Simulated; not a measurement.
Consider a 16-atom cell of (Ge,Sn) started in the hexagonal diamond (lonsdaleite) structure, site fractions Ge 0.250, Sn 0.750, short-range order 0.00 among the nearest mixed sites of the first mixed sublattice (0 is random, a negative value favours unlike neighbours), space group P1 at the end, its cell sheared by up to 29° against the end member's. Its start, after a first relaxation with a machine-learned potential that had already taken it away from ideal hexagonal diamond:

```xyz
16
Lattice="-3.5286 -0.6368 -10.1166 3.5270 -0.6373 -10.1151 3.5282 -6.5004 -0.8544" Properties=species:S:1:pos:R:3 pbc="T T T"
Ge     1.7556    -1.7000    -9.9548
Sn    -1.7532    -0.6935    -9.9906
Sn     3.5892    -5.1110    -8.9855
Sn    -0.0594    -5.1170    -8.9821
Ge    -0.2709    -2.9925   -10.6764
Ge     3.7953    -2.9760   -10.6706
Ge     1.7493    -5.6902   -13.0960
Sn     5.3099    -6.0171   -12.4551
Sn     0.0203    -3.4863   -13.3721
Sn    -0.0236    -2.8705    -3.2474
Sn     1.7597    -7.3002   -15.2788
Sn     1.7617    -6.5533    -5.0885
Sn     1.7626    -1.2389    -7.2045
Sn     1.7624    -1.9975   -17.0342
Sn     3.5007    -3.9082    -6.2709
Sn     3.5534    -4.5442   -16.3813
```

Methods: PBE (plane waves to 420 eV, PAW); PBE with spin-orbit coupling (plane waves to 420 eV, PAW); HSE06 (plane waves to 420 eV, PAW). Geometries and values that name no level are of the first. Values not marked SOC have no spin–orbit coupling. Its k-point mesh 4×4×4, Fermi–Dirac width 0.01 eV. HSE06 ran on meshes of its own (3×3×3); its edges and gaps are taken over the mesh and over extra points off it, mostly where PBE has its edges.

Question: Predict the alloy's volume, bond lengths and gap.

Answer: 
* **volume per atom**: 28.09 Å³
* **Sn–Sn bonds (within 1.22 times the sum of covalent radii)**: 3.197 Å on average, from 2.997 to 3.361 (31)
* **Ge–Sn bonds (within 1.22 times the sum of covalent radii)**: 2.862 Å on average, from 2.760 to 3.096 (14)
* **Ge–Ge bonds (within 1.22 times the sum of covalent radii)**: 2.690 Å on average, from 2.637 to 2.770 (3)
* **check of the structure type**: not passed, the relaxed cell is no longer hexagonal diamond and the values here are those of a denser, distorted structure: over a tenth of the atoms count other neighbours than the ideal type within 1.2 times their shortest bond (scaled by covalent radii), so no mixing enthalpy is given
* **PBE gap over the mesh and a search of the zone**: closed, the bands overlap
* **HSE06 gap (3×3×3 mesh)**: closed
* **PBE+SOC gap over the mesh and listed points off it**: closed, the bands overlap
